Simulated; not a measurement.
Take PbSe in the rock salt structure (space group Fm-3m, No. 225; a = 6.218 Å) as the base. Axes: x, y, z lie along the cube axes.

Calculations: plane-wave PAW DFT at the PBE level (unnamed code 420 eV), no SOC.

Base values:

The band gap is 0.43 eV.

Now apply this change: the cell is compressed by 0.50 % along z with no lateral relaxation; the atoms relax in the strained cell.

### Question
Predict the new band gap and energy relative to the base.

### Answer
The band gap shrinks by 0.015 eV, from 0.43 eV to 0.42 eV; the energy hardly moves.

Spin-orbit coupling, missing from the scalar runs, can matter with Pb. No phonon test of stability was made.
